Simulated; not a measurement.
Functionals compared on OH on monolayer 1H MoS2, one in a 3x3 cell, started at the site 'top S', in the program (plane waves, PAW). The structure was relaxed with PBE; the other rows are single points on it, each with its references at the same level. Cutoff 420 eV (500 eV for r2SCAN). The points keep PBE's geometry, so the relaxation of a polaron and the settling of charge on one site are left out. All four functionals used the mesh 2x2x1.

Host crystal: monolayer 1H MoS2, with a band gap (PBE, scalar-relativistic without spin-orbit coupling).

Slab: 29 atoms; k 2x2x1, smearing 0.01 eV, dipole-corrected; 1 atoms held, the rest relaxed; no symmetry held; spin-polarised, ending with about 1.0 μB a cell; orders that need a larger cell were not tried, no spin-orbit, no U, no dispersion correction. It is one chosen start, not shown to be the lowest state of the adsorbate. These notes are the PBE run's. RPBE: The program's check for a lower electronic state was not made. r2SCAN: The program's check for a lower electronic state was not made. HSE06: The program's check for a lower electronic state was not made. Adsorption energies are against H2O(g) − ½ H2(g). A negative adsorption energy means that the adsorbate is more stable on the surface than in its reference.

| functional | adsorption energy (eV) | magnetic moment of the cell (μB) |
|---|---|---|
| PBE | 2.48 | 1.00 |
| RPBE | … | 1.00 |
| r2SCAN | 2.53 | 1.00 |
| HSE06 | 2.80 | 1.00 |

Q: Fill in the missing entries.

A: 
- RPBE, adsorption energy (eV): 2.59

The program is an electronic-structure code.
